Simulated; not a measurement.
Consider a (001) superlattice of 6 double layers of CdSe and 6 of HgTe (both in the zinc blende type), in-plane lattice that of CdSe; the cell holds Cd6Se6Hg6Te6; its two interfaces are unlike, and offsets are their mean (CdSe held in this type, which need not be the stable form). Offsets are the edge of HgTe less that of CdSe.

Levels used, each named beside its values: PBE (plane waves to 420 eV, PAW); r2SCAN (plane waves to 500 eV, PAW); HSE06 (plane waves to 420 eV, PAW); HSE06 with spin-orbit coupling (plane waves to 420 eV, PAW). Geometries and values that name no level are of the first. Values not marked SOC have no spin–orbit coupling. Its k-point mesh 7×7×1, Fermi–Dirac width 0.01 eV. HSE06 ran on meshes of its own (4×4×1, 5×5×3, 4×4×3); its edges and gaps are taken over the mesh and over extra points off it, mostly where PBE has its edges.

Q: Predict its period, gap and band alignment.

A: 
* **period**: 40.33 Å
* **in-plane lattice vector**: 4.382 Å
* **strain of bulk HgTe held on this lattice, in plane and along the normal**: -6.83 %, then +8.84 %
* **PBE gap of the superlattice over the mesh and listed points off it**: under 0.05 eV
* **HSE06 gap of the superlattice over the mesh and listed points off it**: under 0.05 eV
* **r2SCAN gap of the superlattice over the mesh and listed points off it**: under 0.05 eV
* **HSE06+SOC gap of the superlattice over the mesh and listed points off it**: 0.09 eV
* **valence offset with the HSE06 line-up**: +1.08 eV
* **valence offset (HSE06+SOC)**: +1.06 eV
* **conduction offset (HSE06+SOC)**: -0.09 eV
* **alignment (HSE06+SOC)**: type I (straddling)
